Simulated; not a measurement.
Consider the surface energy of the Pd(111) slab, the mean of its two faces. Reaction: 27 Pd (fcc) → cell A.

A: a slab of Pd (fcc, Fm-3m) cut along (111), 27 atoms, hexagonal cell of 2.79 Å (6.7 Å²), symmetry P-3m1, 59.2 Å thick under 16 Å of vacuum, in-plane vectors held at the crystal's; planes from bottom to top: Pd × 27; all atoms within 0.5 Å of the crystal's sites, so no reconstruction; spin state with PBE: run without spin.

Setting: static, neutral cells (PAW) whose structures rest at the PBE level. The program runs with its default PAW set. Other levels take these structures. The lattices are those relaxed with PBE, so at other levels the solids can be strained, which adds to the spread. Larger cells are relaxed from a start prepared with the learned potential CHGNet till forces fall under 0.03 eV/Å, which some starts already meet. A dispersion term (D3(BJ), or D4 for r2SCAN) was computed beside these levels and is taken off wherever the name lacks it.

Measured surface energy, not of this face alone: 2.00 J/m² (liquid surface tension extrapolated to 0 K by a phenomenological method; average over faces; as tabulated in Patra and co-workers, 2017, arXiv:1702.08515). It is no value for one ideal face, so it sets the scale and ranks no level.

Task: What do the levels (PBE, RPBE, r2SCAN) give beside the measured value?

Result: 
```tsv
Functional	computed (J/m²)	computed less measured
PBE	1.32	-0.68
RPBE	1.07	-0.93
r2SCAN	1.53	-0.47
```

The levels span 0.46 J/m², from RPBE (1.07) to r2SCAN (1.53).
